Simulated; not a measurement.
```yaml
crystal:
  lattice:
    - [7.99897, 0.00000, 0.00000]
    - [0.00000, 6.91543, 0.00000]
    - [0.00000, 0.00000, 6.55566]
  atoms:
    - { symbol: Zn, position: [0.00976, 0.32805, 0.99666] }
    - { symbol: Zn, position: [0.49024, 0.32805, 0.99666] }
    - { symbol: Zn, position: [0.25000, 0.84557, 0.01318] }
    - { symbol: Zn, position: [0.75000, 0.83054, 0.99698] }
    - { symbol: Zn, position: [0.25000, 0.15443, 0.51318] }
    - { symbol: Zn, position: [0.75000, 0.16946, 0.49698] }
    - { symbol: Zn, position: [0.49024, 0.67195, 0.49666] }
    - { symbol: Zn, position: [0.00976, 0.67195, 0.49666] }
    - { symbol: Se, position: [0.00592, 0.33221, 0.37503] }
    - { symbol: Se, position: [0.49408, 0.33221, 0.37503] }
    - { symbol: S, position: [0.25000, 0.83740, 0.37618] }
    - { symbol: Se, position: [0.75000, 0.83146, 0.37429] }
    - { symbol: S, position: [0.25000, 0.16260, 0.87618] }
    - { symbol: Se, position: [0.75000, 0.16854, 0.87429] }
    - { symbol: Se, position: [0.49408, 0.66779, 0.87503] }
    - { symbol: Se, position: [0.00592, 0.66779, 0.87503] }
```

The mixing enthalpy is taken against the end members in the wurtzite type (which need not be the stable form of ZnS and ZnSe), relaxed in the same cell and mesh.

All values below come from PBE (plane waves to 420 eV, PAW). Spin–orbit coupling is left out; PBE gaps are too small against experiment. Its k-point mesh 3×4×4, Fermi–Dirac width 0.01 eV.

Question: Give the composition and order of this alloy cell, and its volume, bond lengths, mixing enthalpy and gap.

Answer: A 16-atom cell of Zn(S,Se) started in the wurtzite structure, site fractions S 0.250, Se 0.750, short-range order -0.11 among the nearest mixed sites (0 is random, a negative value favours unlike neighbours), space group Pmc2_1 at the end, an ordered arrangement that its symmetry holds.
volume per atom: 22.66 Å³
Se–Zn bonds (within 1.22 times the sum of covalent radii): 2.478 Å on average, from 2.469 to 2.485 (24)
S–Zn bonds (within 1.22 times the sum of covalent radii): 2.373 Å on average, from 2.369 to 2.380 (8)
mixing enthalpy per site of the mixed sublattice: 9 meV
departure of the mean lattice parameter from Vegard's line: under 0.15 %, inside the noise of the relaxations
PBE gap over the mesh and listed points off it: 1.39 eV
